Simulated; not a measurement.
The parent structure is TiS$_{2}$ in the CdI2 type structure (space group P-3m1, No. 164; a = 3.361 Å, c = 5.522 Å; layered, stacked along the Cartesian z axis).

(Cell as relaxed with PBE-D3(BJ).)

Levels (PAW): PBE-D3(BJ) (420 eV, scalar-relativistic without spin-orbit coupling); r2SCAN+rVV10 (500 eV, scalar-relativistic without spin-orbit coupling).

Each level relaxes its own structure.

```
base                 PBE-D3(BJ)  r2SCAN+rVV10
-------------------  ----------  ------------
volume per atom        18.00 Å³      19.27 Å³
lattice parameter a  6.351 bohr    6.444 bohr
band gap                   zero       0.13 eV
```

Now apply this change: every S is replaced by Te, then cell and atoms are relaxed.

```tsv
quantity	PBE-D3(BJ)	r2SCAN+rVV10
c/a ratio	1.727	1.745
lattice parameter a	6.987 bohr	7.151 bohr
```

PBE-D3(BJ)'s c/a ratio lies 0.018 below r2SCAN+rVV10's; PBE-D3(BJ)'s lattice parameter a lies 0.164 bohr below r2SCAN+rVV10's (2.3 %). Neither level is exact; r2SCAN+rVV10 is the comparison here, not a measurement.

Whether these cells are dynamically stable was not tested. The final runs are not spin-polarised. The zero or small gap of TiS2 can change with the level of theory.
